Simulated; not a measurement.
The parent structure is Pt in the fcc (Cu type) structure (space group Fm-3m, No. 225; a = 3.9719 Å; relaxed with 0.1 eV smearing). Axes: x, y, z lie along the cube axes.

Method: PBE, scalar-relativistic without spin-orbit coupling, earlier PAW set.

It is then changed as follows: tensor shear ε_xy = −3.18 % (engineering shear γ = -0.0636), atoms relaxed at fixed cell.

Question: Predict the new stress.

Answer: The stress (xx, yy, zz, yz, xz, xy; compression positive) comes out as (2.1, 2.1, -1.0, 0.0, 0.0, 5.0) GPa.

Question: What happens to the energy relative to the base?

Answer: The energy increases by 15 meV/atom.

The cells carry an imposed strain or load. Stability against distortions was not tested. The final runs are not spin-polarised.
